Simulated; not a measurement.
Band offset of BeS/BeSe (001) on BeS by the potential line-up, from a (001) superlattice of 13 double layers of BeS and 5 of BeSe (both in the zinc blende type), in-plane lattice that of BeS; the cell holds Be18S13Se5. Offsets are the edge of BeSe less that of BeS.

Methods: PBE (plane waves to 420 eV, PAW); HSE06 (plane waves to 420 eV, PAW). Geometries and values that name no level are of the first. Spin–orbit coupling is left out; PBE gaps are too small against experiment. Its k-point mesh 7×7×1, Fermi–Dirac width 0.01 eV. HSE06 ran on meshes of its own (6×6×4); its edges and gaps are taken over the mesh and over extra points off it, mostly where PBE has its edges.

```tsv
quantity (eV)	BeS	BeSe
valence edge over the bulk's mean potential (HSE06)	2.047	2.131
conduction edge over the same (HSE06)	6.145	4.974
```

In the superlattice the mean electrostatic potential energy in BeSe lies +1.062 eV against that in BeS (PBE).

**Question.** Work out the offsets and the type of alignment.

**Answer.** Valence: 2.131 − (2.047) + (+1.062) = +1.15 eV. Conduction: 4.974 − (6.145) + (+1.062) = -0.11 eV. The junction is type I (straddling).
